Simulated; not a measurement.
Base system: BeS in the zinc blende structure (space group F-43m, No. 216; a = 4.876 Å). Axes: x, y, z lie along the cube axes.

Method: PBE, PAW, 420 eV (no spin-orbit coupling).

Strains are applied to the cell and any free atomic positions relax; under biaxial strain the out-of-plane vector relaxes too.

One change was made to it. Results:

```json
[
 {"quantity": "smallest direct gap", "base": "5.61 eV", "after": "5.47 eV"},
 {"quantity": "band gap", "base": "3.15 eV", "after": "2.82 eV"},
 {"quantity": "energy relative to the base (free energy F)", "base": "0 meV/atom", "after": "+15 meV/atom"}
]
```

Q: Which of these changes matches the shifts?
(A) biaxial strain −1.00 %, plane normal [001], relaxed out of plane
(B) biaxial strain +2.50 %, plane normal [001], relaxed out of plane
(C) biaxial strain −2.00 %, plane normal [001], relaxed out of plane
(D) biaxial strain −3.00 %, plane normal [001], relaxed out of plane
(E) biaxial strain −0.50 %, plane normal [001], relaxed out of plane

A: D, biaxial strain −3.00 %, plane normal [001], relaxed out of plane. For comparison, the band gap in the other runs: biaxial strain +2.50 %, plane normal [001], relaxed out of plane gives 2.86 eV; biaxial strain −2.00 %, plane normal [001], relaxed out of plane gives 2.93 eV; biaxial strain −1.00 %, plane normal [001], relaxed out of plane gives 3.04 eV; biaxial strain −0.50 %, plane normal [001], relaxed out of plane gives 3.09 eV.

No phonon test of stability was made.
